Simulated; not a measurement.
Consider PtS (space group P4_2/mmc, No. 131).

```
CELL_PARAMETERS angstrom
      3.47510     0.00000     0.00000
      0.00000     3.47510     0.00000
      0.00000     0.00000     6.06727
ATOMIC_POSITIONS crystal
  Pt 0.00000 0.50000 0.00000
  Pt 0.50000 0.00000 0.50000
  S  0.00000 0.00000 0.25000
  S  0.00000 0.00000 0.75000
```

Cartesian axes are those of the cell as printed.

The values are results of DFT with PBEsol, PAW potentials and a 420 eV plane-wave cutoff, without spin-orbit coupling, not measurements.

Before the change:

| Property | Value |
|---|---|
| Electron mass | 0.82 mₑ along c, 1.4 mₑ across (at M) |
| Band gap | 0.52 eV |
| Pressure | -0.01 GPa |

Perturbation: uniaxial strain ε_zz = −0.60 %, all other strain components held at zero; the atoms relax in the strained cell.

Problem. What happens to the electron mass?

Solution. The electron mass becomes 0.87 mₑ along z, 1.4 mₑ across (at M) (base: 0.82 mₑ along c, 1.4 mₑ across (at M)).

Problem. What happens to the band gap?

Solution. The band gap goes up by 0.06 eV (0.52 eV → 0.58 eV).

Problem. Predict the new pressure.

Solution. The pressure (mean of the normal stresses, compression positive) increases by 1.231 GPa, from -0.01 GPa to 1.23 GPa.

With Pt present, leaving out spin-orbit coupling can change the band edges. Effective masses come from finite differences of ±0.01 Å⁻¹. No phonon test of stability was made.
